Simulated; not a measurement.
```xyz
52
Lattice="8.6908 0.0000 0.0000 -4.3454 7.5265 0.0000 0.0000 0.0000 28.6000" Properties=species:S:1:pos:R:3 pbc="T T T"
B     -1.4450     5.0069     9.1055
B     -1.4505     7.5357     9.4180
B      0.7254     1.2813     9.4571
B      0.7318     3.7716     9.1055
B      0.7132     6.2744     9.1055
B      2.8771     2.5495     9.8400
B      2.9059     5.0148     9.4180
B      2.8730     7.5140     9.4571
B      5.0444     1.2169     9.8400
B      5.1148     3.7601     9.8400
B     -3.5984     6.2575     9.4571
B     -1.4554     2.5024     9.4180
N     -0.7175     3.7505     9.1227
N     -0.7387     6.2725     9.1227
N     -2.9152     7.5378     9.4088
N      1.4268     2.5595     9.4168
N      1.4561     5.0299     9.1227
N      3.5753     1.2533     9.5778
N      3.6431     3.8035     9.5778
N      3.6401     6.2822     9.4088
N      1.4154     7.4824     9.4168
N      5.8178     2.4697     9.5778
N     -2.8422     5.0110     9.4168
N     -0.7249     1.2329     9.4088
Hf     1.2725     6.4611    11.6500
Hf     3.2897     1.1249    11.9367
Hf     3.6748     4.1150    11.9367
Hf     0.0000     0.0000    11.5912
Hf     6.0717     2.2865    11.9367
Hf    -1.8864     5.3979    11.6500
Hf     0.6139     3.1939    11.6500
Hf     1.7817     4.6603    14.1541
Hf    -0.5814     6.7393    14.1541
Hf     4.3454     2.5088    14.3546
Hf     5.0331     5.7946    14.1002
Hf     6.8472     0.2703    14.1002
Hf    -1.2003     3.6533    14.1541
Hf     1.1559     1.4615    14.1002
Hf     1.2415     6.4512    16.7150
Hf     3.1039     1.0752    16.7321
Hf     3.7246     4.3008    16.7321
Hf     0.0000     0.0000    16.7023
Hf     6.2077     2.1504    16.7321
Hf    -1.8623     5.3760    16.7150
Hf     0.6208     3.2256    16.7150
Hf     1.8623     4.6592    19.0358
Hf    -0.6208     6.8097    19.0358
Hf     4.3454     2.5088    19.0445
Hf     4.9662     5.7344    19.0319
Hf     6.8285     0.3584    19.0319
Hf    -1.2415     3.5840    19.0358
Hf     1.2415     1.4336    19.0319
```

Calculation: PBE+D3(BJ) (plane waves to 420 eV, PAW). Scalar-relativistic, without spin–orbit coupling. Its k-point mesh 5×5×1, Fermi–Dirac width 0.05 eV. A dipole correction is on.

Q: Name the layers and their stacking, and give its binding and band alignment.

A: Hf-slab (√7×√7) on hBN (√12×√12), twisted by 10.9° (the planes next to the gap being B/N below and Hf above; layers strained to one cell); the local minimum reached from a spacing of 2.1 Å, and another start can end elsewhere.
```
Property                                                                                                                                                                  Result
----------------------------------------------------------------------------------  --------------------------------------------------------------------------------------------
step of the vacuum level across the stack (top less bottom)                                                                                                             +1.10 eV
in-plane strain of Hf-slab against the same thin slab relaxed alone                                                                                                       +4.2 %
interaction energy of the frozen layers                                                                                                                             -92.5 meV/Å²
interaction energy without the D3 term at this geometry                                                                                                             -52.3 meV/Å²
work functions of the lower and upper faces                                                                                                                     3.17 and 4.27 eV
estimate of the barrier from a rigid shift of the sheet's edges                     withheld, since binding this strong or this close can mix the sheet's bands with the metal's
work function of the free Hf-slab face                                                                                                                                   4.23 eV
electron barrier by the Schottky–Mott rule, from the layers frozen as in the stack                                                                                       2.59 eV
```
